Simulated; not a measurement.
Terminations of the (001) face of monoclinic ZrO2 against the chemical potential of O. Δμ(O) runs from -5.13 eV (Zr-rich) to 0 (O-rich), a span set by the bulk's formation energy; reservoirs: ½ O2(g), hcp Zr. Values are surface energies in J/m², without vibrational terms. Labels give the top and bottom planes; other terminations than these are not in the comparison.

These are PBE (plane waves to 420 eV, PAW) values and carry that method's errors.

Terminations: O / O (stoichiometric); Zr / Zr (stoichiometric); O / O (excess 2 O).

Question: Which termination is lowest at each limit, and at what surface energy?

Answer: Zr-rich: O / O (stoichiometric), 1.25 J/m²; O-rich: O / O (stoichiometric), 1.25 J/m².
